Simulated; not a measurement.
# Response to strain in Cs2AgBiBr6

The reference is Cs2AgBiBr6 (space group Fm-3m, No. 225).

```xyz
10
Lattice="0.0000 5.4982 5.4982 5.4982 0.0000 5.4982 5.4982 5.4982 0.0000" Properties=species:S:1:pos:R:3 pbc="T T T"
Bi     0.0000     0.0000     0.0000
Ag     5.4982     5.4982     5.4982
Cs     2.7491     2.7491     2.7491
Cs     8.2472     8.2472     8.2472
Br     5.4982     2.8090     5.4982
Br     8.1873     5.4982     5.4982
Br     5.4982     8.1873     5.4982
Br     2.8090     5.4982     5.4982
Br     5.4982     5.4982     2.8090
Br     5.4982     5.4982     8.1873
```

Cartesian axes are those of the cell as printed.

Strains are applied to the cell and any free atomic positions relax; under biaxial strain the out-of-plane vector relaxes too.

Computed with LDA, scalar-relativistic without spin-orbit coupling.

Notes on the quantities. in-plane stress: mean in-plane stress (compression positive).

```json
[
 {"variant": "base", "band gap": "0.94 eV", "electron mass": "0.36 mₑ along k, 0.24 mₑ across (at L)", "in-plane stress": "–", "ratio −ε⊥/ε∥": "–"},
 {"variant": "biaxial strain +0.63 %, plane normal [111], relaxed out of plane", "band gap": "0.93 eV", "electron mass": "0.37 mₑ along k, 0.24 mₑ across (at L)", "in-plane stress": "-0.2 GPa", "ratio −ε⊥/ε∥": "–"},
 {"variant": "biaxial strain +1.25 %, plane normal [111], relaxed out of plane", "band gap": "0.92 eV", "electron mass": "0.37 mₑ along k, 0.24 mₑ across (at L)", "in-plane stress": "-0.4 GPa", "ratio −ε⊥/ε∥": "1.30"},
 {"variant": "biaxial strain +1.88 %, plane normal [111], relaxed out of plane", "band gap": "0.91 eV", "electron mass": "0.37 mₑ along k, 0.24 mₑ across (at L)", "in-plane stress": "-0.6 GPa", "ratio −ε⊥/ε∥": "1.27"},
 {"variant": "biaxial strain +2.50 %, plane normal [111], relaxed out of plane", "band gap": "0.90 eV", "electron mass": "0.38 mₑ along k, 0.25 mₑ across (at L)", "in-plane stress": "-0.8 GPa", "ratio −ε⊥/ε∥": "1.25"}
]
```

With Bi present, leaving out spin-orbit coupling can change the band edges. Effective masses come from finite differences of ±0.01 Å⁻¹. Along k means along the line from Γ to the band edge. Stability against distortions was not tested.
